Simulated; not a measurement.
# O on monolayer 1H WS2, one in a 3x3 cell, started at the site 'top S'

Host crystal: monolayer 1H WS2, with a band gap (PBE, scalar-relativistic without spin-orbit coupling).

These are PBE (plane waves to 420 eV, PAW) values and carry that method's errors.

Set-up: 28 atoms; mesh 2x2x1; 0.01 eV smearing; dipole correction on; 1 atoms held, the rest relaxed; held to the part of the start's symmetry that mesh and held atoms allow; spin-polarised, no spin-orbit, no U, no dispersion correction. The starting moment vanished. At the end it is bonded to S. In PBE it is, or lies within 0.03 eV of, the lowest of the starts that converged.

```yaml
adsorption energy against ½ O2(g): -0.33 eV
change_of_the_step_from_the_bottom_to_the_top_vacuum_level_against_the_clean_slab: 0.53 eV
energy_released_by_relaxation: 1.07 eV
height of the binding atom over the mean of the host atoms within 0.3 Å of the top one: 1.399 Å
magnetic_moment_of_the_cell: 0.00 μB
nearest_host_atoms_of_the_binding_atom: S at 1.49 Å, S at 3.48 Å, S at 3.48 Å
largest_move_of_a_host_atom: 0.10 Å
cost: roughly 28 core-minutes
```

A negative adsorption energy means that the adsorbate is more stable on the surface than in its reference.
